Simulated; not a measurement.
TiO2 (P2₁/c, No. 14, 12 atoms in the cell; start mp-430; high-pressure phase): properties by level of theory

```
level (code)           cohesive energy (eV/atom)  band gap (eV)
---------------------  -------------------------  -------------
LDA                                8.10           2.19
PBEsol                             7.32           2.25
r²SCAN                              ___            ___
r²SCAN+rVV10                       6.89            ___
```

Some entries are withheld; supply them.


- r²SCAN, cohesive energy (eV/atom): 6.74
- r²SCAN, band gap (eV): 2.70
- r²SCAN+rVV10, band gap (eV): 2.66

Computed values are for a static lattice.  Each level is taken at its own relaxed cell. Cutoffs differ between the levels. The program's density-functional and Hartree–Fock values are scalar-relativistic unless marked +SOC, with PAW data made under PBE.

Caveats: the relaxation could not lower the start's symmetry, so the cell can be a saddle point above a distorted one (LDA, PBEsol, r²SCAN, r²SCAN+rVV10). The program's density-functional and Hartree–Fock values are scalar-relativistic unless marked +SOC, with PAW data made under PBE.

Unless a cell is named, each level is at its own relaxed cell (LDA 9.26, PBEsol 9.54, r²SCAN 9.68, r²SCAN+rVV10 9.59 Å³/atom).

Free atoms are spin-polarised, in the lowest state found. For Ti this isn't the real atom's triplet (2 μB): PBEsol and r²SCAN give about 4 μB, and LDA about 3.3 μB with fractional occupations. The cohesive energies are taken against these states; at levels without +SOC their spin–orbit coupling is left out.

The computed numbers hold no vibrational or temperature effects.

A start named mp-… is a Materials Project structure, which need not be a measured phase.
